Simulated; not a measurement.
# The (101) surface of tetragonal HfO2 (a metastable polymorph) in its 1x1 cell (cut with top plane O, bottom plane O), outermost plane spacing 0.34 Å in the ideal cut

All values below come from PBE (plane waves to 420 eV, PAW).

Model: 24-atom slab, Hf8O16, 10.7 Å thick at the start, 7x4x1 mesh, Fermi-Dirac 0.025 eV, dipole correction, all atoms relaxed; start symmetry kept, larger cells not searched; no spin, no spin-orbit, no U.

```
Quantity                                                                                    Value
-------------------------------------------------------------------  ----------------------------
surface energy (mean of both faces)                                                     1.11 J/m²
surface energy before relaxation                                                        1.26 J/m²
ionisation potential (bulk valence edge below the top vacuum level)                       7.45 eV
electron affinity (the ionisation potential less the bulk band gap)                       2.78 eV
energy released by relaxation                                                             0.43 eV
cost                                                                 very roughly 13 core-minutes
```
